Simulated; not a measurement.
**PbTiO3, response to strain**

Consider PbTiO3 in the cubic perovskite structure (space group Pm-3m, No. 221; a = 3.9192 Å). Axes: x, y, z lie along the cube axes.

Strains are applied to the cell and any free atomic positions relax; under biaxial strain the out-of-plane vector relaxes too; under stress the whole cell relaxes.

The values are results of DFT with PBEsol, PAW potentials and a 420 eV plane-wave cutoff, spin-orbit coupling left out, not measurements.

Candidates:
(a) biaxial strain −2.78 %, plane normal [110], relaxed out of plane
(b) tensor shear ε_yz = +0.60 %
(c) biaxial strain −3.61 %, plane normal [001], relaxed out of plane
(d) uniaxial strain ε_xx = −2.48 %
(e) uniaxial stress, 5 GPa tension along x

Notes on the quantities. energy relative to the base: free energy F.

### Question
Order them by energy relative to the base, highest first.

### Answer
(c) biaxial strain −3.61 %, plane normal [001], relaxed out of plane (+38 meV/atom), (a) biaxial strain −2.78 %, plane normal [110], relaxed out of plane (+22 meV/atom), (d) uniaxial strain ε_xx = −2.48 % (+8.1 meV/atom), (e) uniaxial stress, 5 GPa tension along x (+4.4 meV/atom), (b) tensor shear ε_yz = +0.60 % (+0.6 meV/atom)

Stability under load was not tested beyond the relaxation. The final runs are not spin-polarised. Many cubic perovskites are stable only at high temperature; tilts and polar distortions were not tested. This is not the structure that PbTiO3 has at room temperature and ambient pressure.
